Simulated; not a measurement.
InAs (zinc blende), cut as (110) film, 4 layers, bare; geometry relaxed with PBE. The relaxation kept the symmetry of its start, so a lower minimum of less symmetry isn't excluded. The in-plane lattice is held at the bulk value. The smallest surface cell admits no reconstruction. With PBE the gap on the k-mesh of the run is 0.79 eV. k-points: Γ-centred 4×6×1 mesh; occupations: Fermi-Dirac, 0.020 eV; spin polarisation not allowed. Scalar-relativistic, no spin-orbit coupling.

Q: What gap does HSE06 give on the same geometry and mesh?

A: 1.34 eV, wider by 0.56 eV.
